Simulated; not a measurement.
Relaxation of the outer planes of the (110) surface of IrAl in its 1x1 cell (cut with top plane Al + Ir, bottom plane Al + Ir), outermost plane spacing 2.13 Å in the ideal cut.

These are PBE (plane waves to 420 eV, PAW) values and carry that method's errors.

Model: 20-atom slab, Al10Ir10, 19.2 Å thick at the start, 12x9x1 mesh, Fermi-Dirac 0.1 eV, dipole correction, all atoms relaxed; symmetry of the start imposed; no spin, no spin-orbit, no U.

```
plane    atoms  bulk spacing to the next (Å)  relaxed spacing (Å)  change (%)         rumpling (Å)
-----  -------  ----------------------------  -------------------  ----------  -------------------
1      Al + Ir                         2.132                    ?           ?                    ?
2      Al + Ir                         2.132                2.127        -0.2  0.11 (Al outermost)
```

Problem. Some entries are withheld; supply them.

Solution. 
- 1, relaxed spacing (Å): 2.166
- 1, change (%): 1.6
- 1, rumpling (Å): 0.23 (Al outermost)
